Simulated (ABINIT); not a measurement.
ABINIT run on MgSiN2 (Pna2_1, 16 atoms in the cell): self-consistent single point.

Method of the run: PBEsol, norm-conserving pseudopotentials (PseudoDojo nc-sr-04 PBEsol standard) (plane waves; ABINIT).

```yaml
crystal:
  lattice:
    - [5.24406, 0.00000, 0.00000]
    - [0.00000, 6.43006, 0.00000]
    - [0.00000, 0.00000, 4.96069]
  atoms:
    - { symbol: Mg, position: [0.58334, 0.87704, 0.98722] }
    - { symbol: Mg, position: [0.41666, 0.12296, 0.48722] }
    - { symbol: Mg, position: [0.91666, 0.37704, 0.48722] }
    - { symbol: Mg, position: [0.08334, 0.62296, 0.98722] }
    - { symbol: Si, position: [0.07003, 0.12545, 0.00043] }
    - { symbol: Si, position: [0.92997, 0.87455, 0.50043] }
    - { symbol: Si, position: [0.42997, 0.62545, 0.50043] }
    - { symbol: Si, position: [0.57003, 0.37455, 0.00043] }
    - { symbol: N, position: [0.60950, 0.84399, 0.41111] }
    - { symbol: N, position: [0.39050, 0.15601, 0.91111] }
    - { symbol: N, position: [0.89050, 0.34399, 0.91111] }
    - { symbol: N, position: [0.10950, 0.65601, 0.41111] }
    - { symbol: N, position: [0.54835, 0.40507, 0.34726] }
    - { symbol: N, position: [0.45165, 0.59493, 0.84726] }
    - { symbol: N, position: [0.95165, 0.90507, 0.84726] }
    - { symbol: N, position: [0.04835, 0.09493, 0.34726] }
```

Reference input (self-consistent single point, DFT, PBE, plane waves, norm-conserving pseudopotentials (PseudoDojo nc-sr-05 PBE standard)): pseudos = [Mg.upf, Si.upf, N.upf]; ecut = 42 Ha; ixc = 11; occopt = 1; ngkpt = 3 3 4; nshiftk = 1; shiftk = 0 0 0; potentials = PseudoDojo nc-sr-05 PBE standard; nband = 50; kptopt = 1; nstep = 80; toldfe = 1e-09 Ha. This run's input differs from it in these lines:

```diff
@@ -1,2 +1,2 @@
-# MgSiN2, PseudoDojo nc-sr-05 PBE standard
+# MgSiN2, PseudoDojo nc-sr-04 PBEsol standard
 pp_dirpath "./"
@@ -30,3 +30,3 @@
 ecut 42
-ixc 11
+ixc -116133
 occopt 1
```

Its files differ too (potentials: PseudoDojo nc-sr-05 PBE standard → PseudoDojo nc-sr-04 PBEsol standard).

Output (repeated stretches shortened):

```
--- !BeginCycle
solver: {iscf: 7, nstep: 80, nline: 4, wfoptalg: 0, }
tolerances: {toldfe: 1.00E-09, }
...

     iter   Etot(hartree)      deltaE(h)  residm     vres2
 ETOT  1  -336.47406051886    -3.365E+02 1.667E-01 3.113E+03
 ETOT  2  -337.03437290682    -5.603E-01 1.669E-02 1.785E+03
 ETOT  3  -337.58218842621    -5.478E-01 8.366E-03 2.996E+01
 ETOT  4  -337.58950095163    -7.313E-03 2.278E-03 3.706E-01
 ETOT  5  -337.58959428500    -9.333E-05 1.341E-03 8.923E-03
 ETOT  6  -337.58959605736    -1.772E-06 7.523E-04 4.255E-03
 ETOT  7  -337.58959658605    -5.287E-07 1.048E-03 9.559E-04
 ETOT  8  -337.58959675816    -1.721E-07 7.498E-04 3.501E-06
 ETOT  9  -337.58959675887    -7.119E-10 7.023E-04 4.559E-07
 ETOT 10  -337.58959675896    -8.879E-11 4.162E-04 3.145E-08
 At SCF step   10, etot is converged :
  for the second time, diff in etot=  8.879E-11 < toldfe=  1.000E-09

 Cartesian components of stress tensor (hartree/bohr^3)
  sigma(1 1)= -1.28202370E-04  sigma(3 2)=  0.00000000E+00
  sigma(2 2)= -1.45200780E-04  sigma(3 1)=  0.00000000E+00
  sigma(3 3)= -1.31692418E-04  sigma(2 1)=  0.00000000E+00

 ----iterations are completed or convergence reached----

 reduced coordinates (array xred) for   16 atoms
       0.583339998544      0.877039997260      0.987219997872
       0.416659997087      0.122959998371      0.487219997872
       0.916659997087      0.377039997260      0.487219997872
       0.083339998544      0.622959998371      0.987219997872
       0.070029998602      0.125449998358      0.000429999997
       0.929969997029      0.874549997273      0.500429999997
   [... lines left out ...]
 Fermi (or HOMO) energy (hartree) =   0.19484   Average Vxc (hartree)=  -0.40779
 Fermi (or HOMO) energy (eV) =   5.30198   Average Vxc (eV)= -11.09655
   [... lines left out ...]
total_energy        : -3.37589596758959E+02
total_energy_eV     : -9.18628010455066E+03
band_energy         : -5.12890983287718E+01
...

-Cartesian components of stress tensor (GPa)         [Pressure=  3.9728E+00 GPa]
- sigma(1 1)= -3.77184330E+00  sigma(3 2)=  0.00000000E+00
- sigma(2 2)= -4.27195373E+00  sigma(3 1)=  0.00000000E+00
- sigma(3 3)= -3.87452405E+00  sigma(2 1)=  0.00000000E+00

 Calculation completed.
```

The run converged in 10 iterations. Against the reference run the pressure goes from 7.56 to 3.97 GPa, the largest force goes from 0.261 to 0.199 eV/Å and the gap on the mesh goes from 4.347 to 4.262 eV.

The starting cell comes from a database of computed structures (which also holds hypothetical and non-ambient phases and stackings), without a prior relaxation at this level. Its lattice was rescaled by a random factor within 2.5 % of one. With a pressure of about 4 GPa the cell is away from its equilibrium volume at this level.

Cost on one core of a shared machine: roughly 5 min.
